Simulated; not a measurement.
## (Si)n/(Ge)m (110) superlattices, zinc blende type

Atoms and period relaxed at a fixed in-plane lattice; gaps on the mesh and listed points. Materials are held in the type named, stable or not.

Computed with PBE (plane waves to 420 eV, PAW). Scalar-relativistic, without spin–orbit coupling; PBE gaps are too small against experiment.

| n/m | in-plane lattice | period (Å) | PBE gap (eV) |
|---|---|---|---|
| (1) 1/1 | Ge | 3.93 | 0.00 |
| (2) 1/3 | Ge | 7.99 | 0.00 |
| (3) 3/1 | Ge | 7.71 | 0.08 |
| (4) 7/7 | Ge | ? | 0.14 |
| (5) 8/4 | Ge | ? | ? |
| (6) 12/4 | Ge | 30.90 | 0.17 |
| (7) 1/1 | Si | 4.01 | 0.17 |
| (8) 1/3 | Si | 8.19 | 0.00 |
| (9) 2/2 | Si | 8.02 | 0.12 |
| (10) 2/6 | Si | 16.41 | 0.00 |
| (11) 3/1 | Si | 7.87 | 0.36 |
| (12) 4/2 | Si | ? | 0.16 |
| (13) 4/4 | Si | 16.08 | 0.00 |
| (14) 7/7 | Si | 28.17 | 0.00 |

Problem. Complete the blanks.

Solution. 
- (5) 8/4, PBE gap (eV): 0.20
- (5) 8/4, period (Å): 23.29
- (12) 4/2, period (Å): 11.89
- (4) 7/7, period (Å): 27.52
